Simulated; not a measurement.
A geometry from early in the relaxation of Li on the 1x1 (111) surface of fcc Pt, one in a 2x2 cell, started at the site 'hollow Pt-Pt-Pt over Pt at depth 2.3 Å'.

```
CELL_PARAMETERS angstrom
      5.61443     0.00000     0.00000
     -2.80721     4.86224     0.00000
      0.00000     0.00000    26.00000
ATOMIC_POSITIONS crystal
  Pt 0.16667 0.33333 0.36788
  Pt 0.16667 0.83333 0.36788
  Pt 0.66667 0.33333 0.36788
  Pt 0.66667 0.83333 0.36788
  Pt 0.33333 0.16667 0.45642
  Pt 0.33333 0.66667 0.45642
  Pt 0.83333 0.16667 0.45642
  Pt 0.83333 0.66667 0.45642
  Pt 0.00000 0.00000 0.54358
  Pt 0.00000 0.50000 0.54358
  Pt 0.50000 0.00000 0.54358
  Pt 0.50000 0.50000 0.54358
  Pt 0.16667 0.33333 0.63212
  Pt 0.16667 0.83333 0.63212
  Pt 0.66667 0.33333 0.63212
  Pt 0.66667 0.83333 0.63212
  Li 0.50000 0.50000 0.71596
```

Model: 17-atom slab, 6.9 Å thick at the start under the adsorbate (thin: gaps and levels are the slab's own), 6x6x1 mesh, Fermi-Dirac 0.1 eV, dipole correction, one frame; start symmetry kept, larger cells not searched; no spin, no spin-orbit, no U, no dispersion correction.

Problem. Which of the free atoms feel forces over three tenths of the largest in PBE, and what are they? Held atoms (counted from 1): 1, 2, 3, 4, 5, 6, 7, 8.

Solution. 

```json
[
 {"atom": "Li17", "Fx (eV/Å)": "0.00", "Fy": "0.00", "Fz": "-0.82"},
 {"atom": "Pt13", "Fx (eV/Å)": "-0.08", "Fy": "-0.05", "Fz": "0.33"},
 {"atom": "Pt15", "Fx (eV/Å)": "0.08", "Fy": "-0.05", "Fz": "0.33"},
 {"atom": "Pt16", "Fx (eV/Å)": "0.00", "Fy": "0.09", "Fz": "0.33"}
]
```
